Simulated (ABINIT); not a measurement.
## Input and output of a self-consistent single point for Sb (Pm-3m, 1 atom in the cell) (ABINIT)

Computed with PBEsol, norm-conserving pseudopotentials (PseudoDojo nc-sr-04 PBEsol standard) (plane waves; ABINIT).

Input as run:

```
# Sb, PseudoDojo nc-sr-04 PBEsol standard
pp_dirpath "./"
pseudos "Sb.upf"
acell 5.9554378667 5.9554378667 5.9554378667
rprim
         1.0000000000    0.0000000000    0.0000000000
         0.0000000000    1.0000000000    0.0000000000
         0.0000000000    0.0000000000    1.0000000000
natom 1
ntypat 1
znucl 51
typat 1
xred    0.0000000000    0.0000000000    0.0000000000
ecut 40
occopt 7
tsmear 0.272 eV
nband 13
kptopt 1
ngkpt 14 14 14
nshiftk 1
shiftk 0 0 0
nstep 80
tolvrs 1.0e-12
prtwf 0
prtden 0
prtvol 1
enunit 2
```

Output, abridged:

```
 Symmetries : space group Pm -3 m (#221); Bravais cP (primitive cubic)

 -outvars: echo values of preprocessed input variables --------
            acell      5.9554378667E+00  5.9554378667E+00  5.9554378667E+00 Bohr
             ecut      4.00000000E+01 Hartree
           enunit           2
              ixc     -116133
         kptrlatt       14    0    0      0   14    0      0    0   14
          kptrlen      8.33761301E+01
            natom           1
            nband          13
            ngfft          36      36      36
             nkpt         120
            nstep          80
             nsym          48
           ntypat           1
           occopt           7
          spgroup         221
           tolvrs      1.00000000E-12
           tsmear      9.99581651E-03 Hartree
            typat      1
            znucl       51.00000

== DATASET  1 ==================================================================

 Real(R)+Recip(G) space primitive vectors, cartesian coordinates (Bohr,Bohr^-1):
 R(1)=  5.9554379  0.0000000  0.0000000  G(1)=  0.1679138  0.0000000  0.0000000
 R(2)=  0.0000000  5.9554379  0.0000000  G(2)=  0.0000000  0.1679138  0.0000000
 R(3)=  0.0000000  0.0000000  5.9554379  G(3)=  0.0000000  0.0000000  0.1679138
 Unit cell volume ucvol=  2.1122295E+02 bohr^3
 Angles (23,13,12)=  9.00000000E+01  9.00000000E+01  9.00000000E+01 degrees

 getcut: wavevector=  0.0000  0.0000  0.0000  ngfft=  36  36  36
         ecut(hartree)=     40.000   => boxcut(ratio)=   2.12321

12 -116133 3 -1 1426                          pspcod,pspxc,lmax,lloc,mmax
     nproj     2     2     2     2

   8.26386688E+02                                ecore*ucvol(ha*bohr**3)

 newkpt: prtvol=0 or 1, do not print more k-points.
_setup2: Arith. and geom. avg. npw (full set) are    2552.105    2552.086

--- !BeginCycle
solver: {iscf: 7, nstep: 80, nline: 4, wfoptalg: 0, }
tolerances: {tolvrs: 1.00E-12, }
...

     iter   Etot(hartree)      deltaE(h)  residm     vres2
 ETOT  1  -90.676614995282    -9.068E+01 6.246E-01 2.814E-01
 ETOT  2  -90.759903520716    -8.329E-02 1.036E-02 1.657E+00
 ETOT  3  -90.760118249484    -2.147E-04 3.180E-03 7.187E-01
 ETOT  4  -90.760271019125    -1.528E-04 2.973E-03 4.248E-03
 ETOT  5  -90.760272114364    -1.095E-06 1.710E-03 9.469E-05
 ETOT  6  -90.760272132978    -1.861E-08 8.555E-04 2.138E-06
 ETOT  7  -90.760272133475    -4.972E-10 9.657E-04 3.374E-08
 ETOT  8  -90.760272133486    -1.022E-11 3.813E-04 8.951E-11
 ETOT  9  -90.760272133483     2.188E-12 3.564E-04 1.293E-12
 ETOT 10  -90.760272133486    -3.013E-12 1.317E-04 2.055E-16

 At SCF step   10       vres2   =  2.06E-16 < tolvrs=  1.00E-12 =>converged.

 Cartesian components of stress tensor (hartree/bohr^3)
  sigma(1 1)=  1.55486870E-04  sigma(3 2)=  0.00000000E+00
  sigma(2 2)=  1.55486870E-04  sigma(3 1)=  0.00000000E+00
  sigma(3 3)=  1.55486870E-04  sigma(2 1)=  0.00000000E+00

 ----iterations are completed or convergence reached----

 reduced coordinates (array xred) for    1 atoms
       0.000000000000      0.000000000000      0.000000000000
 cartesian forces (eV/Angstrom) at end:
    1     -0.00000000000000    -0.00000000000000    -0.00000000000000
 frms,max,avg= 0.0000000E+00 0.0000000E+00   0.000E+00  0.000E+00  0.000E+00 e/A
 length scales=  5.955437866700  5.955437866700  5.955437866700 bohr
              =  3.151481986231  3.151481986231  3.151481986231 angstroms
 Fermi (or HOMO) energy (hartree) =   0.08662   Average Vxc (hartree)=  -0.37347
 Eigenvalues (hartree) for nkpt= 120  k points:
 kpt#   1, nband= 13, wtk=  0.00036, kpt=  0.0000  0.0000  0.0000 (reduced coord)
  -0.97873   -0.97873   -0.97332   -0.97332   -0.97332   -0.35350    0.20416    0.20416
   0.20416    0.34936    0.34936    0.37714    0.76991
      occupation numbers for kpt#   1
   2.00000    2.00000    2.00000    2.00000    2.00000    2.00000    0.00000    0.00000
   0.00000    0.00000    0.00000    0.00000    0.00000
 prteigrs : prtvol=0 or 1, do not print more k-points.

 Fermi (or HOMO) energy (eV) =   2.35706   Average Vxc (eV)= -10.16270
 Eigenvalues (   eV  ) for nkpt= 120  k points:
 kpt#   1, nband= 13, wtk=  0.00036, kpt=  0.0000  0.0000  0.0000 (reduced coord)
 -26.63263  -26.63263  -26.48533  -26.48533  -26.48533   -9.61922    5.55551    5.55551
   5.55551    9.50658    9.50658   10.26237   20.95042
 prteigrs : prtvol=0 or 1, do not print more k-points.

--- !EnergyTerms
comment             : Components of total free energy in Hartree
kinetic             :  5.32188154050096E+01
hartree             :  2.22283443119519E+01
xc                  : -2.24374464738320E+01
Ewald energy        : -5.35973967970280E+01
psp_core            :  3.91239070488654E+00
local_psp           : -4.63044017769932E+01
non_local_psp       : -4.77798397881789E+01
internal            : -9.07595344141841E+01
'-kT*entropy'       : -7.37719302331827E-04
total_energy        : -9.07602721334864E+01
total_energy_eV     : -2.46971260426236E+03
band_energy         : -1.02286147710463E+01
...

-Cartesian components of stress tensor (GPa)         [Pressure= -4.5746E+00 GPa]
- sigma(1 1)=  4.57458089E+00  sigma(3 2)=  0.00000000E+00
- sigma(2 2)=  4.57458089E+00  sigma(3 1)=  0.00000000E+00
- sigma(3 3)=  4.57458089E+00  sigma(2 1)=  0.00000000E+00

 Calculation completed.
```

The run converged in 10 iterations.

The starting cell comes from a database of computed structures (which also holds hypothetical and non-ambient phases and stackings), without a prior relaxation at this level. Its lattice was rescaled by a random factor within 2.5 % of one. With a pressure of about -5 GPa the cell is away from its equilibrium volume at this level.

Cost on one core of a shared machine: roughly 2 min.
